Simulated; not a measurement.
Structure of amorphous Si20O38 on rock-salt TiN (111) (periodic cell): The frame is taken from a snapshot of dynamics held at 1485 K (mean kinetic temperature of the stretch 1412 K), run with the CHGNet potential and a short-range wall. O and N atoms were pushed apart under 1.9 Å during the dynamics, to hinder bonds among them. The film was packed at a set density and make-up, and crystal atoms are held in the hot stages. The stretch lasted under a few ps.

```
CELL_PARAMETERS angstrom
      9.00904     0.00000     0.00000
      0.00000    10.40274     0.00000
      0.00000     0.00000    18.37587
ATOMIC_POSITIONS crystal
  N  0.12165 0.09414 0.01485
  N  0.00684 0.35583 0.00549
  N  0.15274 0.57981 0.02050
  N  0.00856 0.85378 0.01724
  N  0.48423 0.06608 0.01803
  N  0.35371 0.32303 0.03439
  N  0.54922 0.58580 0.02348
  N  0.32076 0.81700 0.02707
  N  0.82442 0.04917 0.00671
  N  0.68649 0.33629 0.02173
  N  0.84687 0.59649 0.03556
  N  0.64373 0.84913 0.02380
  N  0.00000 0.00000 0.14976
  N  0.16667 0.25000 0.14976
  N  0.00000 0.50000 0.14976
  N  0.16667 0.75000 0.14976
  N  0.33333 0.00000 0.14976
  N  0.50000 0.25000 0.14976
  N  0.33333 0.50000 0.14976
  N  0.50000 0.75000 0.14976
  N  0.66666 0.00000 0.14976
  N  0.83333 0.25000 0.14976
  N  0.66666 0.50000 0.14976
  N  0.83333 0.75000 0.14976
  N  0.15642 0.41709 0.28410
  N  0.01363 0.16172 0.28401
  N  0.16340 0.90760 0.27235
  N  0.98513 0.66861 0.29591
  N  0.51701 0.41583 0.28461
  N  0.34739 0.16667 0.29550
  N  0.53013 0.94225 0.28080
  N  0.33843 0.66303 0.28750
  N  0.83627 0.41657 0.27542
  N  0.68471 0.15999 0.30025
  N  0.83042 0.91940 0.27242
  N  0.66532 0.67404 0.28728
  Ti 0.99853 0.20604 0.07357
  Ti 0.16982 0.44377 0.08339
  Ti 0.01607 0.70550 0.07135
  Ti 0.18347 0.91699 0.08206
  Ti 0.31476 0.15917 0.06092
  Ti 0.49356 0.39832 0.09654
  Ti 0.35937 0.65922 0.06963
  Ti 0.50011 0.90793 0.09719
  Ti 0.67747 0.15402 0.08360
  Ti 0.83620 0.42308 0.09022
  Ti 0.68748 0.69702 0.07677
  Ti 0.84392 0.91938 0.08451
  Ti 0.16667 0.08333 0.21647
  Ti 0.00000 0.33333 0.21647
  Ti 0.16667 0.58334 0.21647
  Ti 0.00000 0.83334 0.21647
  Ti 0.50000 0.08333 0.21647
  Ti 0.33333 0.33333 0.21647
  Ti 0.50000 0.58334 0.21647
  Ti 0.33333 0.83334 0.21647
  Ti 0.83333 0.08333 0.21647
  Ti 0.66666 0.33333 0.21647
  Ti 0.83333 0.58334 0.21647
  Ti 0.66666 0.83334 0.21647
  Ti 0.02084 0.98799 0.34687
  Ti 0.17178 0.23898 0.35893
  Ti 0.98314 0.50996 0.35714
  Ti 0.20483 0.73665 0.35885
  Ti 0.35241 0.02245 0.35623
  Ti 0.49142 0.26514 0.35065
  Ti 0.30393 0.50470 0.34461
  Ti 0.49487 0.76351 0.35591
  Ti 0.71358 0.98913 0.36006
  Ti 0.83980 0.25283 0.34750
  Ti 0.67320 0.49550 0.34071
  Ti 0.83462 0.74395 0.35803
  Si 0.66959 0.22268 0.67742
  Si 0.52445 0.00119 0.56684
  Si 0.21524 0.74447 0.73328
  Si 0.53541 0.79328 0.68219
  Si 0.72071 0.57739 0.83210
  Si 0.94923 0.18661 0.77620
  Si 0.56726 0.51983 0.46689
  Si 0.61765 0.97828 0.97258
  Si 0.00910 0.51696 0.96975
  Si 0.66891 0.50965 0.63231
  Si 0.95196 0.58892 0.70188
  Si 0.98169 0.91238 0.82531
  Si 0.15806 0.32245 0.69565
  Si 0.40284 0.11778 0.66354
  Si 0.61702 0.45971 0.95958
  Si 0.01857 0.33533 0.91532
  Si 0.68123 0.84909 0.83494
  Si 0.33702 0.39840 0.95340
  Si 0.41703 0.51498 0.74373
  Si 0.98719 0.01862 0.97470
  O  0.00171 0.34026 0.40512
  O  0.36519 0.83596 0.70554
  O  0.90729 0.04074 0.77764
  O  0.16179 0.07836 0.40256
  O  0.92388 0.24703 0.86515
  O  0.79917 0.57195 0.41461
  O  0.06229 0.98971 0.89267
  O  0.14531 0.59415 0.41499
  O  0.57384 0.65975 0.44270
  O  0.83218 0.24410 0.71306
  O  0.51721 0.62147 0.67556
  O  0.49592 0.40346 0.90617
  O  0.86648 0.07625 0.39987
  O  0.11216 0.85017 0.78414
  O  0.81336 0.58227 0.64753
  O  0.31365 0.38094 0.41008
  O  0.59046 0.85849 0.59860
  O  0.35393 0.38061 0.72239
  O  0.62305 0.71075 0.86039
  O  0.58057 0.49833 0.78234
  O  0.02377 0.84832 0.40768
  O  0.61138 0.50716 0.55338
  O  0.73715 0.47486 0.89891
  O  0.60847 0.39603 0.42923
  O  0.01566 0.42448 0.72096
  O  0.33980 0.85814 0.40123
  O  0.63062 0.85114 0.75171
  O  0.30492 0.62878 0.77514
  O  0.02511 0.48163 0.88531
  O  0.11931 0.66695 0.68186
  O  0.84777 0.60842 0.77250
  O  0.12590 0.20416 0.75666
  O  0.54407 0.14349 0.72913
  O  0.66172 0.11423 0.60499
  O  0.63367 0.36805 0.65303
  O  0.60888 0.97035 0.88453
  O  0.20866 0.31021 0.92103
  O  0.86323 0.81683 0.85657
```

All values below come from PBE, scalar-relativistic without spin-orbit coupling (plane waves to 420 eV, PAW). Sampling: a 2×2×1 Γ-centred mesh; Fermi-Dirac width 0.1 eV; no spin polarisation.

What static pressure (without the ions' kinetic part) does the frame have on this sampling and cutoff?

4.56 GPa

What forces act on the atoms?


```tsv
atom	Fx	Fy	Fz
N1	3.62	1.19	1.75
N2	-1.78	1.58	0.76
N3	0.23	1.72	-2.22
N4	-0.61	1.43	-0.76
N5	1.66	0.18	-0.44
N6	-1.01	2.12	-1.41
N7	-1.93	-2.56	-2.20
N8	0.61	0.56	0.81
N9	-4.30	2.53	-0.78
N10	-1.60	1.12	-0.08
N11	2.79	-1.53	-3.77
N12	1.77	-1.06	-0.66
N13	0.18	0.43	0.49
N14	-0.14	0.34	-0.85
N15	0.80	0.45	0.97
N16	0.39	0.29	0.16
N17	0.00	0.87	0.26
N18	0.30	-2.11	1.09
N19	0.14	0.70	0.24
N20	0.37	-1.64	0.32
N21	0.46	0.20	0.66
N22	0.22	-0.10	-0.18
N23	0.41	-0.04	1.17
N24	1.36	0.58	0.54
N25	0.36	0.31	-0.27
N26	-0.94	1.13	-0.03
N27	1.23	1.01	2.25
N28	1.66	0.27	-2.17
N29	-3.06	-0.11	-0.46
N30	-1.54	1.28	-2.78
N31	-2.27	-3.01	2.51
N32	0.70	1.29	-1.48
N33	-0.33	0.28	2.15
N34	-1.84	0.48	-1.44
N35	1.51	-0.69	3.12
N36	0.27	-0.69	0.09
Ti37	-0.08	-1.47	2.76
Ti38	0.09	-3.82	2.75
Ti39	-1.29	-1.41	1.63
Ti40	-0.02	-0.37	-0.59
Ti41	0.33	-2.36	1.76
Ti42	3.25	2.49	-0.84
Ti43	-0.01	1.06	-0.45
Ti44	-1.60	1.58	-1.56
Ti45	-0.88	2.51	-0.55
Ti46	-1.81	0.13	-0.82
Ti47	-1.38	-2.63	-0.27
Ti48	-0.86	-0.18	2.17
Ti49	0.23	0.02	-0.99
Ti50	0.23	-0.30	0.02
Ti51	-0.53	0.20	-0.47
Ti52	-0.97	-0.72	-0.49
Ti53	0.32	1.33	-0.02
Ti54	-0.10	-0.65	1.05
Ti55	0.08	0.45	0.20
Ti56	-0.29	-0.51	0.27
Ti57	0.11	0.54	-0.33
Ti58	1.02	-0.66	0.01
Ti59	0.10	0.24	-0.05
Ti60	0.22	0.42	0.31
Ti61	-0.38	-1.13	0.17
Ti62	-0.64	2.59	-0.12
Ti63	0.45	-1.40	0.58
Ti64	-4.10	2.55	0.67
Ti65	0.63	-2.14	0.14
Ti66	1.25	0.91	0.89
Ti67	0.56	-0.95	0.05
Ti68	1.78	-0.22	-0.87
Ti69	-2.34	1.08	-1.96
Ti70	2.22	-0.13	0.03
Ti71	1.52	1.33	-1.59
Ti72	0.09	0.09	-0.13
Si73	0.16	-3.55	-0.61
Si74	1.47	1.01	-0.38
Si75	4.15	4.63	4.30
Si76	-0.42	0.64	-1.58
Si77	-4.35	-0.18	-0.86
Si78	-0.29	2.01	0.80
Si79	-0.09	1.32	5.33
Si80	0.16	1.90	0.63
Si81	-2.06	4.85	5.32
Si82	-4.00	0.70	0.27
Si83	3.22	-4.64	1.49
Si84	0.95	5.22	1.11
Si85	1.46	0.17	-1.31
Si86	-0.38	0.20	1.46
Si87	0.42	-0.36	6.72
Si88	4.37	-4.09	-1.75
Si89	-0.12	0.24	2.07
Si90	0.44	-0.29	-1.00
Si91	2.14	2.36	1.37
Si92	3.23	-4.73	-2.93
O93	-0.22	-0.58	-0.33
O94	-1.80	-0.99	-0.44
O95	-0.33	-4.35	0.81
O96	1.42	0.48	0.93
O97	-0.86	-1.77	-2.73
O98	2.85	0.64	-0.77
O99	-1.50	0.08	0.26
O100	0.65	-0.33	-1.19
O101	-2.02	3.49	-1.36
O102	0.53	-0.86	1.29
O103	1.12	0.11	-1.04
O104	-4.10	-1.01	-0.42
O105	-0.66	0.87	1.39
O106	3.38	-3.44	-3.34
O107	2.72	1.66	-1.46
O108	0.92	-3.51	0.98
O109	-0.74	-1.95	3.14
O110	-2.15	-0.14	-0.25
O111	0.68	-2.86	0.19
O112	1.14	0.74	0.89
O113	-1.04	-1.37	-0.68
O114	-0.89	0.91	-3.05
O115	3.71	2.25	-2.73
O116	0.48	-4.89	-2.14
O117	0.31	3.57	-0.80
O118	-0.06	-1.25	0.97
O119	0.38	0.14	-2.16
O120	0.45	-0.80	0.58
O121	-0.31	1.88	-0.83
O122	-6.37	-2.54	-3.27
O123	0.68	0.80	1.55
O124	-0.89	0.60	0.17
O125	-0.46	1.19	-1.37
O126	-0.41	1.40	0.51
O127	-0.37	-1.13	0.98
O128	1.02	-1.27	-1.63
O129	-1.87	-0.78	-3.18
O130	-2.77	0.33	-0.64
```
(forces in eV/Å)
